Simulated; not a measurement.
# Step by step: energy of the reaction between neutral defects in BP (zinc blende, F-43m)

Subject: the energy of the reaction between neutral defects in BP (zinc blende, F-43m). Reaction: 64 BP (zinc blende) → cell A + cell B. A negative value means that the right-hand side lies lower.

A: a supercell of 64 sites of BP (zinc blende, F-43m) with B off the lattice sites (4 P at 2.03 Å and 6 B at 2.32 Å); an odd number of electrons; spin state with PBE: no moments.

B: a supercell of 64 sites of BP (zinc blende, F-43m) with one empty B site amid 4 P; an odd number of electrons; spin state with PBE: no moments.

The program with PAW potentials; structures come from PBE relaxations, nuclei static, no net charge. The program runs with its default PAW set. Other levels take these structures. The lattices are those relaxed with PBE, so at other levels the solids can be strained, which adds to the spread. Larger cells are relaxed from a start prepared with the learned potential CHGNet, on a coarser mesh till forces fall under 0.03 eV/Å, which some starts already meet. A dispersion term (D3(BJ), or D4 for r2SCAN) was computed beside these levels and is taken off wherever the name lacks it. Cell A has symmetry P-43m and got no random move, so less symmetric positions, which may lie lower, weren't tried.

Total energies of the cells in eV, at zero smearing width. They compare only within one column; the weights balance every element.

```csv
cell,atoms,weight,PBE,LDA
A: BP:B_i,65,+1,-29347.02356,-28194.62503
B: BP:V_B,63,+1,-29038.36990,-27897.94993
BP (zinc blende),64,−2,-29198.31033,-28051.84229
```

PBE: (-29347.02356) + (-29038.36990) − 2 × (-29198.31033) = 11.227 eV.

LDA: (-28194.62503) + (-27897.94993) − 2 × (-28051.84229) = 11.110 eV.

What follows from the PBE value: Per mole of the reaction as written, 11.227 eV × 96.485 = 1083.2 kJ.
